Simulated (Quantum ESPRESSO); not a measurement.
## Quantum ESPRESSO run on Rb2AlTlBr6 (Fm-3m, 10 atoms in the cell): self-consistent single point

Level of theory: PBEsol, PseudoDojo standard norm-conserving (PBESOL) pseudopotentials (plane waves; Quantum ESPRESSO 7.5).

Input as run:

```fortran
&CONTROL
 calculation = 'scf'
 prefix = 'pwscf'
 outdir = './work'
 pseudo_dir = './'
 verbosity = 'high'
 tprnfor = .true.
 tstress = .true.
/
&SYSTEM
 ibrav = 0
 nat = 10
 ntyp = 4
 ecutwfc = 65
 occupations = 'fixed'
 nbnd = 46
/
&ELECTRONS
 conv_thr = 1.0d-9
/
ATOMIC_SPECIES
Rb    85.4678  Rb.upf
Al    26.9815  Al.upf
Tl   204.3800  Tl.upf
Br    79.9040  Br.upf
ATOMIC_POSITIONS {crystal}
Rb    0.7500000000    0.7500000000    0.7500000000
Rb    0.2500000000    0.2500000000    0.2500000000
Al    0.0000000000    0.0000000000    0.0000000000
Tl    0.5000000000    0.5000000000    0.5000000000
Br    0.7781700000    0.2218300000    0.2218300000
Br    0.2218300000    0.7781700000    0.7781700000
Br    0.2218300000    0.7781700000    0.2218300000
Br    0.7781700000    0.2218300000    0.7781700000
Br    0.2218300000    0.2218300000    0.7781700000
Br    0.7781700000    0.7781700000    0.2218300000
K_POINTS {automatic}
2 2 2  1 1 1
CELL_PARAMETERS {angstrom}
   0.0000000000     5.7032200000     5.7032200000
   5.7032200000     0.0000000000     5.7032200000
   5.7032200000     5.7032200000     0.0000000000
```

Output (repeated stretches shortened):

```
     Message from routine setup:
     using ibrav=0 with symmetry is DISCOURAGED, use correct ibrav instead
     G-vector sticks info
     --------------------
     sticks:   dense  smooth     PW     G-vecs:    dense   smooth      PW
     Sum        4177    4177   1111               177423   177423   24213

     bravais-lattice index     =            0
     lattice parameter (alat)  =      15.2417  a.u.
     unit-cell volume          =    2503.7270 (a.u.)^3
     number of atoms/cell      =           10
     number of atomic types    =            4
     number of electrons       =        76.00
     number of Kohn-Sham states=           46
     kinetic-energy cutoff     =      65.0000  Ry
     charge density cutoff     =     260.0000  Ry
     scf convergence threshold =      1.0E-09
     mixing beta               =       0.7000
     number of iterations used =            8  plain     mixing
     Exchange-correlation= PBESOL
                           (   1   4  10   8   0   0   0)

     crystal axes: (cart. coord. in units of alat)
               a(1) = (   0.000000   0.707107   0.707107 )
               a(2) = (   0.707107   0.000000   0.707107 )
               a(3) = (   0.707107   0.707107   0.000000 )

     reciprocal axes: (cart. coord. in units 2 pi/alat)
               b(1) = ( -0.707107  0.707107  0.707107 )
               b(2) = (  0.707107 -0.707107  0.707107 )
               b(3) = (  0.707107  0.707107 -0.707107 )

     ./Rb.upf
     Pseudo is Norm-conserving + core correction, Zval =  9.0
     Using radial grid of 2280 points,  6 beta functions with:

     ./Al.upf
     Pseudo is Norm-conserving + core correction, Zval =  3.0
     Using radial grid of 1876 points,  6 beta functions with:

     ./Tl.upf
     Pseudo is Norm-conserving + core correction, Zval = 13.0
     Using radial grid of 2008 points,  6 beta functions with:

     ./Br.upf
   [... lines left out ...]

   Crystallographic axes

     site n.     atom                  positions (cryst. coord.)
         1        Rb     tau(   1) = (  0.7500000  0.7500000  0.7500000  )
         2        Rb     tau(   2) = (  0.2500000  0.2500000  0.2500000  )
         3        Al     tau(   3) = (  0.0000000  0.0000000  0.0000000  )
         4        Tl     tau(   4) = (  0.5000000  0.5000000  0.5000000  )
         5        Br     tau(   5) = (  0.7781700  0.2218300  0.2218300  )
         6        Br     tau(   6) = (  0.2218300  0.7781700  0.7781700  )
         7        Br     tau(   7) = (  0.2218300  0.7781700  0.2218300  )
         8        Br     tau(   8) = (  0.7781700  0.2218300  0.7781700  )
         9        Br     tau(   9) = (  0.2218300  0.2218300  0.7781700  )
        10        Br     tau(  10) = (  0.7781700  0.7781700  0.2218300  )

     number of k points=     2
                       cart. coord. in units 2pi/alat
        k(    1) = (   0.1767767   0.1767767   0.1767767), wk =   0.5000000
        k(    2) = (  -0.1767767  -0.1767767   0.5303301), wk =   1.5000000

     Dense  grid:   177423 G-vectors     FFT dimensions: (  80,  80,  80)

     Initial potential from superposition of free atoms

     starting charge      75.9451, renormalised to      76.0000
     Self-consistent Calculation

     iteration #  1     ecut=    65.00 Ry     beta= 0.70
     Davidson diagonalization with overlap

---- Real-time Memory Report at c_bands before calling an iterative solver
           235 MiB given to the printing process from OS
           202 MiB allocation reported by mallinfo(arena+hblkhd)
------------------
     ethr =  1.00E-02,  avg # of iterations =  6.5

     Threshold (ethr) on eigenvalues was too large:
     Diagonalizing with lowered threshold

     Davidson diagonalization with overlap

---- Real-time Memory Report at c_bands before calling an iterative solver
           290 MiB given to the printing process from OS
           223 MiB allocation reported by mallinfo(arena+hblkhd)
------------------
     ethr =  2.96E-04,  avg # of iterations =  8.0

     total energy              =    -423.65981434 Ry
     estimated scf accuracy    <       0.20491475 Ry

     iteration #  2     ecut=    65.00 Ry     beta= 0.70
     Davidson diagonalization with overlap

   [... lines left out ...]
------------------
     ethr =  7.91E-05,  avg # of iterations =  2.0

     total energy              =    -423.72288761 Ry
     estimated scf accuracy    <       0.01082573 Ry

   [... 4 blocks of this kind left out ...]

     iteration #  8     ecut=    65.00 Ry     beta= 0.70
     Davidson diagonalization with overlap

---- Real-time Memory Report at c_bands before calling an iterative solver
           334 MiB given to the printing process from OS
           315 MiB allocation reported by mallinfo(arena+hblkhd)
------------------
     ethr =  1.11E-10,  avg # of iterations =  5.0

     total energy              =    -423.72577573 Ry
     estimated scf accuracy    <       0.00000005 Ry

     iteration #  9     ecut=    65.00 Ry     beta= 0.70
     Davidson diagonalization with overlap

---- Real-time Memory Report at c_bands before calling an iterative solver
           338 MiB given to the printing process from OS
           320 MiB allocation reported by mallinfo(arena+hblkhd)
------------------
     ethr =  7.18E-11,  avg # of iterations =  2.0
     End of self-consistent calculation

          k = 0.1768 0.1768 0.1768 ( 22184 PWs)   bands (ev):

   -23.6781 -23.6776 -11.8775 -11.3811 -11.3474 -11.3474 -11.1351 -11.1351
    -7.7522  -7.7522  -7.7446  -7.7387  -7.7387  -7.7348  -7.6806  -7.6806
    -7.6649  -7.6629  -7.6629  -3.6548  -2.0904  -1.0823  -1.0823  -0.2643
    -0.1315  -0.0712  -0.0712   0.5453   0.5453   0.9790   0.9790   1.1529
     1.2688   1.2688   1.3029   1.6772   1.6772   1.7287   5.0590   6.2929
     6.2929   6.3479   7.3010   7.5232   8.0305   8.0305

     occupation numbers
     1.0000   1.0000   1.0000   1.0000   1.0000   1.0000   1.0000   1.0000
     1.0000   1.0000   1.0000   1.0000   1.0000   1.0000   1.0000   1.0000
     1.0000   1.0000   1.0000   1.0000   1.0000   1.0000   1.0000   1.0000
     1.0000   1.0000   1.0000   1.0000   1.0000   1.0000   1.0000   1.0000
     1.0000   1.0000   1.0000   1.0000   1.0000   1.0000   0.0000   0.0000
     0.0000   0.0000   0.0000   0.0000   0.0000   0.0000

          k =-0.1768-0.1768 0.5303 ( 22141 PWs)   bands (ev):

   -23.6779 -23.6778 -11.8522 -11.3902 -11.3506 -11.3505 -11.1625 -11.1338
    -7.7426  -7.7419  -7.7396  -7.7372  -7.7340  -7.7330  -7.6941  -7.6810
    -7.6677  -7.6651  -7.6642  -3.1583  -2.6145  -1.0111  -0.9363  -0.6698
    -0.1672   0.0164   0.0743   0.4614   0.5362   0.8837   0.9381   1.0532
     1.0929   1.2210   1.4451   1.5064   1.6969   1.7199   5.1400   6.6222
     6.7915   7.0906   7.6183   7.8944   8.3086   8.7028

     occupation numbers
     1.0000   1.0000   1.0000   1.0000   1.0000   1.0000   1.0000   1.0000
     1.0000   1.0000   1.0000   1.0000   1.0000   1.0000   1.0000   1.0000
     1.0000   1.0000   1.0000   1.0000   1.0000   1.0000   1.0000   1.0000
     1.0000   1.0000   1.0000   1.0000   1.0000   1.0000   1.0000   1.0000
     1.0000   1.0000   1.0000   1.0000   1.0000   1.0000   0.0000   0.0000
     0.0000   0.0000   0.0000   0.0000   0.0000   0.0000

     highest occupied, lowest unoccupied level (ev):     1.7287    5.0590

!    total energy              =    -423.72577574 Ry
     estimated scf accuracy    <          4.9E-10 Ry

   [... lines left out ...]
     hartree contribution      =      84.17344326 Ry
     xc contribution           =    -129.94445594 Ry
     ewald contribution        =    -268.40358944 Ry

     convergence has been achieved in   9 iterations

     Forces acting on atoms (cartesian axes, Ry/au):

     atom    1 type  1   force =     0.00000000   -0.00000000   -0.00000000
     atom    2 type  1   force =     0.00000000    0.00000000    0.00000000
     atom    3 type  2   force =    -0.00000000    0.00000000    0.00000000
     atom    4 type  3   force =     0.00000000    0.00000000    0.00000000
     atom    5 type  4   force =    -0.00236573    0.00000000    0.00000000
     atom    6 type  4   force =     0.00236573    0.00000000    0.00000000
     atom    7 type  4   force =    -0.00000000   -0.00236573    0.00000000
     atom    8 type  4   force =    -0.00000000    0.00236573    0.00000000
     atom    9 type  4   force =    -0.00000000    0.00000000   -0.00236573
     atom   10 type  4   force =    -0.00000000    0.00000000    0.00236573

     Total force =     0.005795     Total SCF correction =     0.000027

          total   stress  (Ry/bohr**3)                   (kbar)     P=      -12.30
  -0.00008361   0.00000000   0.00000000          -12.30        0.00        0.00
   0.00000000  -0.00008361   0.00000000            0.00      -12.30        0.00
   0.00000000   0.00000000  -0.00008361            0.00        0.00      -12.30

   JOB DONE.
```

The run converged in 9 iterations.

The starting cell comes from a database of computed structures (which also holds hypothetical and non-ambient phases and stackings), without a prior relaxation at this level. Spin-orbit coupling is off. The shifted mesh does not hold Γ, so a gap read on it misses any band edge there.

Cost on one core of a shared machine: roughly 70 s.
